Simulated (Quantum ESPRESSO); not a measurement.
**Input and output of a self-consistent single point for ZrNbCN (R3m, 4 atoms in the cell) (Quantum ESPRESSO)**

Computed with LDA (PZ), GBRV 1.5 ultrasoft (LDA) pseudopotentials (plane waves; Quantum ESPRESSO 7.5).

This input was run:

```fortran
&CONTROL
 calculation = 'scf'
 prefix = 'ZrNbCN'
 outdir = './work'
 pseudo_dir = './'
 verbosity = 'high'
 tprnfor = .true.
 tstress = .true.
/
&SYSTEM
 ibrav = 5
 celldm(1) = 10.54667374
 celldm(4) = 0.8350669887
 nat = 4
 ntyp = 4
 ecutwfc = 40
 ecutrho = 320
 occupations = 'smearing'
 smearing = 'fermi-dirac'
 degauss = 0.0073499
/
&ELECTRONS
 conv_thr = 1.0d-10
 mixing_beta = 0.5
/
ATOMIC_SPECIES
Zr    91.2240  zr_lda_v1.uspp.F.UPF
Nb    92.9064  nb_lda_v1.uspp.F.UPF
C     12.0110  c_lda_v1.2.uspp.F.UPF
N     14.0070  n_lda_v1.2.uspp.F.UPF
ATOMIC_POSITIONS {alat}
Zr    0.00000000    0.00000000    0.71421746
Nb    0.00000000    0.00000000    2.11357706
C     0.00000000    0.00000000    0.00928327
N     0.00000000    0.00000000    1.40832022
K_POINTS {automatic}
11 11 11  0 0 0
```

The program printed (abridged):

```
     G-vector sticks info
     --------------------
     sticks:   dense  smooth     PW     G-vecs:    dense   smooth      PW
     Sum        1557     789    269                30561    10829    2147

     bravais-lattice index     =            5
     lattice parameter (alat)  =      10.5467  a.u.
     unit-cell volume          =     316.1700 (a.u.)^3
     number of atoms/cell      =            4
     number of atomic types    =            4
     number of electrons       =        34.00
     number of Kohn-Sham states=           21
     kinetic-energy cutoff     =      40.0000  Ry
     charge density cutoff     =     320.0000  Ry
     scf convergence threshold =      1.0E-10
     mixing beta               =       0.5000
     number of iterations used =            8  plain     mixing
     Exchange-correlation= SLA  PZ   NOGX NOGC
                           (   1   1   0   0   0   0   0)

     crystal axes: (cart. coord. in units of alat)
               a(1) = (   0.287170  -0.165798   0.943422 )
               a(2) = (   0.000000   0.331595   0.943422 )
               a(3) = (  -0.287170  -0.165798   0.943422 )

     reciprocal axes: (cart. coord. in units 2 pi/alat)
               b(1) = (  1.741130 -1.005242  0.353324 )
               b(2) = (  0.000000  2.010484  0.353324 )
               b(3) = ( -1.741130 -1.005242  0.353324 )

     ./zr_lda_v1.uspp.F.UPF
     Pseudo is Ultrasoft + core correction, Zval = 12.0
     Using radial grid of  887 points,  6 beta functions with:
     Q(r) pseudized with  6 coefficients,  rinner =    1.200   1.200   1.200
                                                       1.200   1.200

     ./nb_lda_v1.uspp.F.UPF
     Pseudo is Ultrasoft + core correction, Zval = 13.0
     Using radial grid of  887 points,  6 beta functions with:
     Q(r) pseudized with  6 coefficients,  rinner =    1.000   1.000   1.000
                                                       1.000   1.000

   [... lines left out ...]
         3        C      tau(   3) = (   0.0000000   0.0000000   0.0092833  )
         4        N      tau(   4) = (   0.0000000   0.0000000   1.4083202  )

   Crystallographic axes

     site n.     atom                  positions (cryst. coord.)
         1        Zr     tau(   1) = (  0.2523500  0.2523500  0.2523500  )
         2        Nb     tau(   2) = (  0.7467770  0.7467770  0.7467770  )
         3        C      tau(   3) = (  0.0032800  0.0032800  0.0032800  )
         4        N      tau(   4) = (  0.4975930  0.4975930  0.4975930  )

     number of k points=   146  Fermi-Dirac smearing, width (Ry)=  0.0073
                       cart. coord. in units 2pi/alat
        k(    1) = (   0.0000000   0.0000000   0.0000000), wk =   0.0015026
        k(    2) = (  -0.1582845  -0.0913856   0.0321203), wk =   0.0090158
        k(    3) = (  -0.3165691  -0.1827713   0.0642407), wk =   0.0090158
   [... 143 lines left out ...]

     Dense  grid:    30561 G-vectors     FFT dimensions: (  64,  64,  64)

     Smooth grid:    10829 G-vectors     FFT dimensions: (  45,  45,  45)

     Initial potential from superposition of free atoms

     starting charge      33.9960, renormalised to      34.0000

     negative rho (up, down):  5.931E-02 0.000E+00
     Self-consistent Calculation

     iteration #  1     ecut=    40.00 Ry     beta= 0.50
     Davidson diagonalization with overlap

---- Real-time Memory Report at c_bands before calling an iterative solver
           156 MiB given to the printing process from OS
           106 MiB allocation reported by mallinfo(arena+hblkhd)
------------------
     ethr =  1.00E-02,  avg # of iterations =  2.0

     negative rho (up, down):  6.022E-02 0.000E+00

     total energy              =    -248.53844892 Ry
     estimated scf accuracy    <       2.10393009 Ry

     iteration #  2     ecut=    40.00 Ry     beta= 0.50
     Davidson diagonalization with overlap

---- Real-time Memory Report at c_bands before calling an iterative solver
           239 MiB given to the printing process from OS
           132 MiB allocation reported by mallinfo(arena+hblkhd)
------------------
     ethr =  6.19E-03,  avg # of iterations =  4.0

     negative rho (up, down):  6.067E-02 0.000E+00

     total energy              =    -248.58253468 Ry
   [... lines left out ...]
     estimated scf accuracy    <       0.45110273 Ry

   [... 10 blocks of this kind left out ...]

     iteration # 14     ecut=    40.00 Ry     beta= 0.50
     Davidson diagonalization with overlap

---- Real-time Memory Report at c_bands before calling an iterative solver
           243 MiB given to the printing process from OS
           135 MiB allocation reported by mallinfo(arena+hblkhd)
------------------
     ethr =  6.09E-12,  avg # of iterations =  4.4

     negative rho (up, down):  6.196E-02 0.000E+00

     total energy              =    -249.43322743 Ry
     estimated scf accuracy    <          5.8E-09 Ry

     iteration # 15     ecut=    40.00 Ry     beta= 0.50
     Davidson diagonalization with overlap

---- Real-time Memory Report at c_bands before calling an iterative solver
           243 MiB given to the printing process from OS
           135 MiB allocation reported by mallinfo(arena+hblkhd)
------------------
     ethr =  6.09E-12,  avg # of iterations =  3.0

     negative rho (up, down):  6.196E-02 0.000E+00
     End of self-consistent calculation

          k = 0.0000 0.0000 0.0000 (  1311 PWs)   bands (ev):

   -37.9662 -31.2072 -14.2085 -13.8665 -13.8665  -9.5162  -8.9559  -8.9559
     2.3579   7.0958  10.3193  12.4590  12.4590  16.1692  16.3098  16.3098
    16.9286  16.9286  16.9977  18.8103  18.8103

     occupation numbers
     1.0000   1.0000   1.0000   1.0000   1.0000   1.0000   1.0000   1.0000
     1.0000   1.0000   1.0000   1.0000   1.0000   1.0000   1.0000   1.0000
     0.9995   0.9995   0.9991   0.0000   0.0000

          k =-0.1583-0.0914 0.0321 (  1347 PWs)   bands (ev):

   -37.9614 -31.1988 -14.1967 -13.9136 -13.8768  -9.5052  -9.0351  -8.9723
     2.4575   7.0071  10.5350  12.5481  12.6029  15.2006  15.6976  15.7704
    16.8669  17.4946  17.5664  19.0862  19.6099

     occupation numbers
     1.0000   1.0000   1.0000   1.0000   1.0000   1.0000   1.0000   1.0000
     1.0000   1.0000   1.0000   1.0000   1.0000   1.0000   1.0000   1.0000
     0.9998   0.8840   0.7881   0.0000   0.0000

   [... 144 blocks of this kind left out ...]

     the Fermi energy is    17.6977 ev

!    total energy              =    -249.43322744 Ry
     estimated scf accuracy    <          1.8E-11 Ry
     smearing contrib. (-TS)   =      -0.00328898 Ry
     internal energy E=F+TS    =    -249.42993846 Ry

     The total energy is F=E-TS. E is the sum of the following terms:
     one-electron contribution =     -15.38581496 Ry
     hartree contribution      =      28.39031663 Ry
     xc contribution           =     -45.12800734 Ry
     ewald contribution        =    -217.30643280 Ry

     convergence has been achieved in  15 iterations

     negative rho (up, down):  6.196E-02 0.000E+00

     Forces acting on atoms (cartesian axes, Ry/au):

     atom    1 type  1   force =     0.00000000    0.00000000   -0.00796239
     atom    2 type  2   force =     0.00000000    0.00000000    0.00958176
     atom    3 type  3   force =    -0.00000000    0.00000000    0.00100066
     atom    4 type  4   force =     0.00000000    0.00000000   -0.00262003

     Total force =     0.012770     Total SCF correction =     0.000008

     negative rho (up, down):  6.196E-02 0.000E+00
          total   stress  (Ry/bohr**3)                   (kbar)     P=     -102.62
  -0.00068997   0.00000000   0.00000000         -101.50        0.00        0.00
   0.00000000  -0.00068997  -0.00000000            0.00     -101.50       -0.00
   0.00000000  -0.00000000  -0.00071284            0.00       -0.00     -104.86

   JOB DONE.
```

The run converged in 15 iterations.

The starting cell comes from a database of computed structures (which also holds hypothetical and non-ambient phases and stackings), without a prior relaxation at this level. Its lattice was rescaled by a random factor within 2.5 % of one. Spin polarisation is off. With a pressure of about -10 GPa the cell is away from its equilibrium volume at this level.

Cost on one core of a shared machine: roughly 3 min.
